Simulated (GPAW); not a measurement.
**Several settings converged on a (100) slab of Ti (cut from a parent of space group no. 191; 3 atoms in the cell)**

```
CELL_PARAMETERS angstrom
      4.54453     0.00000     0.00000
      0.00000     2.81211     0.00000
      0.00000     0.00000    16.62380
ATOMIC_POSITIONS crystal
  Ti 0.75000 0.00000 0.50000
  Ti 0.25000 0.50000 0.57892
  Ti 0.25000 0.50000 0.42108
```

Base method: PBE, GPAW PAW datasets PBE (gpaw-data 1.0.1) (plane waves; GPAW).

Base settings: mode = pw; ecut = 850 eV; xc = PBE; kpts = 4 5 1; mesh shift (steps) = 0 0 0; occupations.name = fermi-dirac; occupations.width = 0.1 eV; nbands = -9; convergence.forces = 0.001 eV/Å; symmetry.symmorphic = false.

The count of work is k-points × plane waves × bands × iterations; it is no time. Core times come from one kind of shared machine, to one figure; runs under 30 s give none.

**The vacuum**

The mesh stays at the base's, so the ladder's end is converged at best in this setting alone.

Only quantities that move along the ladder and can be compared are tabulated.

| vacuum between outermost atoms (Å) | free energy less the last step's (meV/atom) | largest difference of a force vector from the last step's (eV/Å) | count of work / last | core time / last (rough) |
|---|---|---|---|---|
| 3.0 | -531.73 | 0.501 | 0.15 | 0.2 |
| 5.0 | -57.65 | 0.173 | 0.19 | 0.2 |
| 7.0 | -3.63 | 0.001 | 0.29 | 0.2 |
| 10.0 | -0.21 | 0.002 | 0.37 | 0.3 |
| 14.0 | 0.00 | 0.001 | 0.47 | 0.4 |
| 30.0 | 0.00 | 0.000 | 1.0 | 1 |

Smallest vacuum between outermost atoms (Å) that holds the free energy within 0.5 meV/atom of the last step, with all finer ones: 10.0, at 0.37 of the last step's count of work and about 0.3 of the last step's time; the step before is off by 3.6 meV/atom.

Smallest vacuum between outermost atoms (Å) that holds the forces within 0.02 eV/Å of the last step, with all finer ones: 7.0, at 0.29 of the last step's count of work and about 0.2 of the last step's time; the step before is off by 0.17 eV/Å.

**The k-point mesh**

Only quantities that move along the ladder and can be compared are tabulated.

| kpts | free energy less the last step's (meV/atom) | largest difference of a force vector from the last step's (eV/Å) | count of work / last | core time / last (rough) |
|---|---|---|---|---|
| 2 2 1 | -360.27 | 0.285 | 0.11 | 0.2 |
| 2 4 1 | 56.81 | 0.089 | 0.14 | 0.2 |
| 3 5 1 | -12.28 | 0.012 | 0.15 | 0.2 |
| 4 5 1 | -6.62 | 0.014 | 0.21 | 0.3 |
| 5 7 1 | 0.56 | 0.001 | 0.29 | 0.4 |
| 9 14 1 | 0.00 | 0.000 | 1.0 | 1 |

Coarsest kpts that holds the forces within 0.01 eV/Å of the last step, with all finer ones: 5 7 1, at 0.29 of the last step's count of work and about 0.4 of the last step's time; the step before is off by 0.014 eV/Å.

Coarsest kpts that holds the free energy within 5 meV/atom of the last step, with all finer ones: 5 7 1, at 0.29 of the last step's count of work and about 0.4 of the last step's time; the step before is off by 6.6 meV/atom.

**The plane-wave cutoff**

The mesh stays at the base's, so the ladder's end is converged at best in this setting alone.

Only quantities that move along the ladder and can be compared are tabulated.

| ecut | free energy less the last step's (meV/atom) | count of work / last | core time / last (rough) |
|---|---|---|---|
| 425 eV | 81.84 | 0.12 | 0.1 |
| 510 eV | 61.52 | 0.16 | 0.1 |
| 595 eV | 44.13 | 0.19 | 0.2 |
| 720 eV | 16.39 | 0.25 | 0.2 |
| 850 eV | 3.94 | 0.32 | 0.3 |
| 1020 eV | 0.45 | 0.45 | 0.4 |
| 1700 eV | 0.00 | 1.0 | 1 |

Coarsest ecut that holds the free energy within 5 meV/atom of the last step, with all finer ones: 850 eV, at 0.32 of the last step's count of work and about 0.3 of the last step's time; the step before is off by 16 meV/atom.

On the base run: the starting cell comes from a database of computed structures (which also holds hypothetical and non-ambient phases and stackings), without a prior relaxation at this level. The slab is cut from that crystal, and its faces are unrelaxed. Its lattice was rescaled by up to half a per cent. Spin polarisation is off. Without a gap this mesh is coarse (it stands for a supercell whose shortest in-plane vector is 14 Å).
